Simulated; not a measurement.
The parent structure is Fe in the hcp (Mg type) structure (space group P6_3/mmc, No. 194; a = 2.4289 Å, c = 3.8416 Å; non-magnetic; a cell from a computed database, its experimental status unchecked).

Computed with PBEsol (PAW; 420 eV plane waves; scalar-relativistic without spin-orbit coupling).

One change was made to it. Results:

The c/a ratio goes up by 0.086 to 1.668; the volume per atom rises by 6.51 Å³ to 16.32 Å³.

### Question
What was done to the base?
(A) Fe → Al
(B) Fe → Rh
(C) Fe → Co

### Answer
A, Fe → Al. For comparison, the volume per atom in the other runs: Fe → Co gives 10.38 Å³; Fe → Rh gives 13.56 Å³.

The magnetic state is the one reached from the starting moments; the real material's order can differ, and small cells can't hold many antiferromagnetic ones. No phonon test of stability was made. For Al and Rh in this form, whether it has been made was not checked. Starting moments died away, wholly or in part, for the base; another magnetic solution may exist. Spin-polarised in the final run: Co; the other runs are not. Rh lies near a magnetic instability that expansion can trigger; it was not tested. This is not the structure that Al has at room temperature and ambient pressure. This is not the structure that Fe has at room temperature and ambient pressure. This is not the structure that Rh has at room temperature and ambient pressure.
